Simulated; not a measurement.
Take ZrSe₂ in the CdI2 type structure (space group P-3m1, No. 164; a = 3.735 Å, c = 6.032 Å; layered, stacked along the Cartesian z axis) as the base. Axes: x lies along a and z along c of the hexagonal cell.

Level of theory: PBE-D3(BJ), without spin-orbit coupling.

Before the change:

```
Property         Value
-------------  -------
Gap, Γ → L     0.02 eV
Pressure       0.0 GPa
```

Now apply this change: biaxial strain +1.08 %, plane normal [001], relaxed out of plane (Cartesian); in-plane vectors clamped, the third vector and the atoms free.

Q: What happens to the gap and pressure?

A: The gap stays indirect, Γ → L, and widens from 0.02 to 0.07 eV; the pressure (mean of the normal stresses, compression positive) goes from zero to -0.9 GPa.

No phonon test of stability was made. All final runs are without spin polarisation. Both gaps are of the order of the smearing width (0.05 eV). PBE usually makes gaps too small, so the near-zero gap of ZrSe2 can change with the level of theory.
